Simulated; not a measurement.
A run: BaTiO3 with a change (tensor shear ε_xy = +1.67 %); PBEsol/PAW, scalar-relativistic without spin-orbit coupling.

Input:

Input:
```yaml
crystal:
  lattice:
    - [3.9698809863, 0.0662970125, 0]
    - [0.0662970125, 3.9698809863, 0]
    - [0, 0, 3.9698809863]
  atoms:
    - { symbol: Ba, position: [0, 0, 0] }
    - { symbol: Ti, position: [0.5, 0.5, 0.5] }
    - { symbol: O, position: [0.5, 0, 0.5] }
    - { symbol: O, position: [0, 0.5, 0.5] }
    - { symbol: O, position: [0.5, 0.5, 0] }
basis: { ecutwfc: 420, ecutrho_ratio: 4, xc_grid: 2, fft_grid_basis: typed }
kpoints: { mp_grid: { grid: [8, 8, 8] } }
hamiltonian:
  xc: pbesol
  dispersion: none
  pseudopotentials: { kind: paw }
scf: { occupations: { method: fermi_dirac, width: 0.05 }, convergence: { dr2_threshold: 0.0000000005 } }
relax: { f_tol: 0.005, max_steps: 50 }
output: { forces: true, stress: true }
checkpoint: { write: state.ck, write_every: 1000 }
```

Output (explanatory and most iteration lines left out):

```
Relaxation: its limit of steps is 50 (relax.max_steps)
Pseudopotential: Ba, paw, valence charge 10
Pseudopotential: Ti, paw, valence charge 12
Pseudopotential: O, paw, valence charge 6
Crystal: 5 atoms, lattice volume = 62.548 Å³
Basis set: ecut = 420 eV, 1229 PW (Γ), exchange–correlation on 54×54×54 points (8 copies of the dense FFT grid, shifted against one another)
Bands: 25, of which v1, the nominal top of the filled ones, is band 20 counted from 1 (19 counted from 0)
Symmetry: 8 space group operations
Space group: Cmmm (ITA 65), of the structure as read, at distance tolerance 4.0e-5 Å
k-points: 105 of 512
Functional: x = pbesol(κ = 0.804, μ = 0.12345679012345678), c = pbesol(β = 0.046)
SCF iter   1: F=—  HF=-10027.468819 eV  |F-HF|=—  |Δ(HF+E_count)|=         —  Δρ=1.69e-2  dr2=1.53e-1  ethr=1.77e-3  ⟨swp⟩=6.1  Hψ=13116  notcnv=0
SCF iter   2: F=—  HF=-10027.437437 eV  |F-HF|=—  |Δ(HF+E_count)|=   3.14e-2  Δρ=4.42e-3  dr2=1.44e-2  ethr=3.83e-4  ⟨swp⟩=2.3  Hψ=4810  notcnv=0  defer=78
SCF 1 converged in 8 iterations: F = -10027.435267 eV  dr2 = 6.86e-11
relax step   1: F+E_penalty+E_count = -10027.43526715 eV  Δ(F+E_penalty+E_count) = +0.000e0 eV  max|allowed force component| = 3.045e-29 eV/Å  Δτ_max = 0.0000 Å  (8 SCF iters, accepted)
SCF converged after 8 iterations
Free energy (F): -10027.435267 eV
Internal energy: -10027.435267 eV  (E = F + TS)
E sigma→0 (E₀):  -10027.435267 eV
Fermi energy:    11.441018 eV
--- Forces (eV/Å), atoms counted from 1 ---
  atom   1  Ba    -0.00000000     0.00000000     0.00000000
  atom   2  Ti     0.00000000     0.00000000     0.00000000
  atom   3  O      0.00000000     0.00000000     0.00000000
  atom   4  O      0.00000000     0.00000000     0.00000000
  atom   5  O      0.00000000     0.00000000     0.00000000
--- Stress (GPa, compression-positive) ---
        0.127250      -4.211560       0.000000
       -4.211560       0.127250       0.000000
        0.000000       0.000000       0.055476
  P = ⅓ Tr σ = 0.1033 GPa (1.033 kbar)
--- Relaxed structure (1 steps of the walk, 1 accepted, 0 SCFs on fresh bases) ---
  atoms:
    - { symbol: Ba, position: [0.0, 0.0, 0.0] }
    - { symbol: Ti, position: [0.5, 0.5, 0.5] }
    - { symbol: O, position: [0.5, 0.0, 0.5] }
    - { symbol: O, position: [0.0, 0.5, 0.5] }
    - { symbol: O, position: [0.5, 0.5, 0.0] }
```

The cells carry an imposed strain or load. No phonon test of stability was made. All final runs are without spin polarisation. The cell was made from BaTiO3 in the cubic perovskite structure (space group Pm-3m, No. 221) by this change: tensor shear ε_xy = +1.67 %. Many cubic perovskites are stable only at high temperature; tilts and polar distortions were not tested. This is not the structure that BaTiO3 has at room temperature and ambient pressure.
